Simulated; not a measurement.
**Response to strain in HfO2**

Start from HfO2 in the fluorite structure (space group Fm-3m, No. 225; a = 5.044 Å). Axes: x, y, z lie along the cube axes.

Strains are applied to the cell with its other strains held at zero (no lateral relaxation), and any free atomic positions relax.

All numbers come from plane-wave PAW DFT at the PBEsol level (unnamed code 420 eV), no spin-orbit coupling.

| change | band gap | gap character | electron mass | volume per atom |
|---|---|---|---|---|
| base | 3.69 eV | direct at X | 1.1 mₑ along k, 0.70 mₑ across (at X) | 10.69 Å³ |
| uniaxial strain ε_zz = −3.00 % | 3.45 eV | indirect, M → Γ | 1.6 mₑ along z, 0.51 mₑ across (at Γ) | 10.37 Å³ |
| uniaxial strain ε_zz = −2.50 % | 3.51 eV | indirect, M → Γ | 1.7 mₑ along z, 0.53 mₑ across (at Γ) | 10.43 Å³ |
| uniaxial strain ε_zz = −0.50 % | 3.66 eV | direct at M | 1.1 mₑ along k, 0.69 mₑ across (at M) | 10.64 Å³ |
| uniaxial strain ε_zz = +0.50 % | 3.66 eV | direct at X | 1.1 mₑ along k, 0.70 mₑ across (at X) | 10.75 Å³ |
| uniaxial strain ε_zz = +1.00 % | 3.62 eV | direct at X | 1.1 mₑ along k, 0.71 mₑ across (at X) | 10.80 Å³ |
| uniaxial strain ε_zz = +1.50 % | 3.59 eV | direct at X | 1.1 mₑ along k, 0.71 mₑ across (at X) | 10.85 Å³ |
| uniaxial strain ε_zz = +2.00 % | 3.55 eV | direct at X | 1.1 mₑ along k, 0.72 mₑ across (at X) | 10.91 Å³ |
| uniaxial strain ε_zz = +2.50 % | 3.50 eV | indirect, X → Γ | 0.41 mₑ along z, 1.1 mₑ across (at Γ) | 10.96 Å³ |
| uniaxial strain ε_zz = +3.00 % | 3.43 eV | indirect, X → Γ | 0.40 mₑ along z, 1.1 mₑ across (at Γ) | 11.01 Å³ |

Spin-orbit coupling, missing from the scalar runs, can matter with Hf. Masses are band curvatures over ±0.01 Å⁻¹ around the edge. Along k means along the line from Γ to the band edge. Stability against distortions was not tested. This is not the structure that HfO2 has at room temperature and ambient pressure. Labels are those of the standard path for the cell's own space group.
